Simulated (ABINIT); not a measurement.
A self-consistent single point of CsGeBr₃ (P1, 5 atoms in the cell) with ABINIT.

Computed with PBEsol, norm-conserving pseudopotentials (PseudoDojo nc-sr-04 PBEsol standard) (plane waves; ABINIT).

The change in words: lattice scaled by 0.98. Reference geometry:
```yaml
crystal:
  lattice:
    - [5.53333, 0.00000, 0.00000]
    - [0.00000, 5.53333, 0.00000]
    - [0.00000, 0.00000, 5.53333]
  atoms:
    - { symbol: Cs, position: [0.00177, 0.00335, 0.99887] }
    - { symbol: Ge, position: [0.50376, 0.48010, 0.51087] }
    - { symbol: Br, position: [0.51306, 0.52148, 0.99795] }
    - { symbol: Br, position: [0.00450, 0.51031, 0.49196] }
    - { symbol: Br, position: [0.47691, 0.98476, 0.50035] }
```

Reference input (self-consistent single point, DFT, PBEsol, plane waves, norm-conserving pseudopotentials (PseudoDojo nc-sr-04 PBEsol standard)): pseudos = [Cs.upf, Ge.upf, Br.upf]; ecut = 78 Ry; occopt = 3; tsmear = 0.01 eV; ngkpt = 3 3 3; nshiftk = 1; shiftk = 0 0 0; potentials = PseudoDojo nc-sr-04 PBEsol standard; nband = 29; kptopt = 1; nstep = 80; tolvrs = 1e-12. This run's input differs from it in these lines:

```diff
@@ -5,5 +5,5 @@
 rprim
-         5.5333300000    0.0000000000    0.0000000000
-         0.0000000000    5.5333300000    0.0000000000
-         0.0000000000    0.0000000000    5.5333300000
+         5.4226630000    0.0000000000    0.0000000000
+         0.0000000000    5.4226630000    0.0000000000
+         0.0000000000    0.0000000000    5.4226630000
 natom 5
@@ -13,7 +13,7 @@
 xcart
-         0.0097939941    0.0185200555    5.5270552038
-         2.7874537208    2.6565295997    2.8267901638
-         2.8389247565    2.8855485950    5.5219756068
-         0.0249110517    2.8237191656    2.7222046935
-         2.6389170103    5.4490131175    2.7686293322
+         0.0095981135    0.0181496531    5.4165137002
+         2.7317044449    2.6033988156    2.7702541562
+         2.7821460561    2.8278374146    5.4115356955
+         0.0244128288    2.7672445782    2.6677604028
+         2.5861384793    5.3400324612    2.7132565454
       Angstrom
```

Log, with long lists cut:

```
--- !BeginCycle
solver: {iscf: 7, nstep: 80, nline: 4, wfoptalg: 0, }
tolerances: {tolvrs: 1.00E-12, }
...

     iter   Etot(hartree)      deltaE(h)  residm     vres2
 ETOT  1  -156.89775388419    -1.569E+02 7.297E-01 1.258E+03
 ETOT  2  -159.82312681857    -2.925E+00 2.707E-02 7.028E+02
 ETOT  3  -159.91466491251    -9.154E-02 9.398E-03 1.595E+02
 ETOT  4  -159.92854831837    -1.388E-02 2.899E-03 4.029E+01
 ETOT  5  -159.93187598218    -3.328E-03 1.192E-03 3.831E+00
   [... 10 lines left out ...]
 ETOT 16  -159.93215990813     1.990E-12 8.329E-05 3.932E-10
 ETOT 17  -159.93215990813    -1.535E-12 8.132E-05 1.664E-11
 ETOT 18  -159.93215990813    -1.307E-12 6.900E-05 3.231E-11
 ETOT 19  -159.93215990813     3.411E-13 6.336E-05 7.529E-13
 At SCF step   19       vres2   =  7.53E-13 < tolvrs=  1.00E-12 =>converged.

 Cartesian components of stress tensor (hartree/bohr^3)
  sigma(1 1)= -9.46000265E-06  sigma(3 2)=  2.47576797E-06
  sigma(2 2)= -7.96015331E-06  sigma(3 1)=  5.86561455E-08
  sigma(3 3)= -1.18261296E-05  sigma(2 1)= -1.00295126E-06

 ----iterations are completed or convergence reached----

 reduced coordinates (array xred) for    5 atoms
       0.001769999998      0.003347000007      0.998866000008
       0.503757000002      0.480095999991      0.510866000008
       0.513058999997      0.521485000008      0.997947999996
       0.004501999995      0.510311000001      0.491965000001
       0.476912999996      0.984761999999      0.500355000006
 cartesian forces (eV/Angstrom) at end:
    1     -0.01837786249408     0.02245531895880    -0.00076007991767
   [... lines left out ...]
 Fermi (or HOMO) energy (hartree) =   0.12900   Average Vxc (hartree)=  -0.32574
   [... lines left out ...]
total_energy        : -1.59932159908132E+02
total_energy_eV     : -4.35197539481907E+03
band_energy         : -1.34521050142967E+01
...

-Cartesian components of stress tensor (GPa)         [Pressure=  2.8682E-01 GPa]
- sigma(1 1)= -2.78322840E-01  sigma(3 2)=  7.28395963E-02
- sigma(2 2)= -2.34195756E-01  sigma(3 1)=  1.72572309E-03
- sigma(3 3)= -3.47936688E-01  sigma(2 1)= -2.95078398E-02

 Calculation completed.
```

The run converged in 19 iterations. Against the reference run the free energy falls by 6.4 meV/atom, the pressure goes from -1.23 to 0.29 GPa, the largest force goes from 0.295 to 0.319 eV/Å and the gap on the mesh goes from 3.203 to 3.253 eV. Neither value is the crystal's band gap: the Γ-centred 3×3×3 mesh misses the zone corner R, where cubic halide perovskites have their band edges. The true gap at this level is much smaller, and its change under compression can't be read from these values.

The starting cell comes from a database of computed structures (which also holds hypothetical and non-ambient phases and stackings), without a prior relaxation at this level. Its atoms were displaced at random from the sites of space group no. 221. For this run, on top of that: lattice scaled by 0.98.

Cost on one core of a shared machine: roughly 5 min.
